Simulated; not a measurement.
Consider GaAgS₂ in the chalcopyrite structure (space group I-42d, No. 122; a = 5.651 Å, c = 10.499 Å). Axes: x, y, z lie along a, b, c of the conventional cell.

Method: plane-wave PAW DFT at the PBEsol level (unnamed code 420 eV), no spin-orbit coupling.

Perturbation: uniaxial strain ε_zz = −0.99 %, all other strain components held at zero; the atoms relax in the strained cell.

Question: Predict the stress tensor and what it implies for the stiffness.

Answer: Stress of the strained cell less that of the base (GPa, compression positive):
```
   0.64    0.00    0.00
   0.00    0.64    0.00
   0.00    0.00    0.86
```

Then −Δσ_ii/ε with ε = -0.0099 gives relaxed-ion elastic constants: C33 ≈ 87 GPa, C13 ≈ 65 GPa and C23 ≈ 65 GPa.

No phonon test of stability was made.
